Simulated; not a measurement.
**CsPbBr3: tensor shear ε_xy = +0.67 %**

Consider CsPbBr$_{3}$ in the cubic perovskite structure (space group Pm-3m, No. 221; a = 6.003 Å). Axes: x, y, z lie along the cube axes.

Perturbation: tensor shear ε_xy = +0.67 % (engineering shear γ = 0.0134); the atoms relax in the strained cell.

Level of theory: PBE (PAW; 420 eV plane waves; scalar-relativistic without spin-orbit coupling). Γ-centred 6×6×6 mesh, Fermi–Dirac width 0.05 eV.

Volume per atom: 43.26 Å³ (base 43.26 Å³)
Space group: Cmmm (No. 65) (base Pm-3m (No. 221))
Shortest interatomic distance: 5.672 bohr (base 5.672 bohr)
Energy relative to the base (free energy F): +0.1 meV/atom
Pressure (mean of the normal stresses, compression positive): 0.00 GPa (base 0.00 GPa)
Band gap: 1.76 eV (base 1.78 eV)
Gap character: direct at T
Hole mass: 0.18 mₑ (at R) (base 0.18 mₑ (at R))
Valley order (the lowest conduction-band minima on the path, energy above the VBM, named in the base's zone): R along [111] 1.76 eV; M along [101] 2.27 eV (base R along ⟨111⟩ 1.78 eV)
Stress (xx, yy, zz, yz, xz, xy; compression positive): (0.00, 0.00, 0.00, 0.00, 0.00, -0.06) GPa

With Pb present, leaving out spin-orbit coupling can change the band edges. Effective masses come from finite differences of ±0.01 Å⁻¹. No phonon test of stability was made. Many cubic perovskites are stable only at high temperature; tilts and polar distortions were not tested. This is not the structure that CsPbBr3 has at room temperature and ambient pressure. k-point labels follow each cell's own Brillouin zone.
